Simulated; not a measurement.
We consider antifluorite Li2Te, described by PBE (PAW).

Numerical settings: plane-wave cutoff 520 eV, 10×10×10 k mesh, Fermi–Dirac smearing 0.01 eV, scalar-relativistic PAW data made under PBE.

Pressure at four volumes; x = ln(V/23.044 Å³). One pressure is withheld.

```json
[
 {"V (Å³/atom)": "21.661", "x": "-0.0619", "P (GPa)": "?"},
 {"V (Å³/atom)": "22.122", "x": "-0.0408", "P (GPa)": "1.150"},
 {"V (Å³/atom)": "23.044", "x": "0.0000", "P (GPa)": "0.001"},
 {"V (Å³/atom)": "24.426", "x": "0.0582", "P (GPa)": "-1.351"}
]
```

Question: Pass a parabola P(x) through the three rows shown, estimate the bulk modulus and its pressure derivative near zero pressure, and predict the withheld pressure.

Answer: Slopes between the rows: (0.001 − (1.150))/(0.0000 − (-0.0408)) = -28.16 and (-1.351 − (0.001))/(0.0582 − (0.0000)) = -23.23 GPa. Their difference over the span 0.0990 is c = 4.93/0.0990 = 49.8 GPa, so P(x) = 1.150 + (-28.16)(x − (-0.0408)) + 49.8 (x − (-0.0408))(x − (0.0000)). At the middle row B = −dP/dx = −[-28.16 + 49.8 × 0.0408] = 26.1 GPa, and B′ = dB/dP = 2c/B = 3.8. At x = -0.0619 the parabola gives 1.809 GPa; the run gives 1.816 GPa. The Birch–Murnaghan fit to the energies at all volumes has B0 = 26.0 GPa and B′ = 3.9.

Spin–orbit coupling is not included.
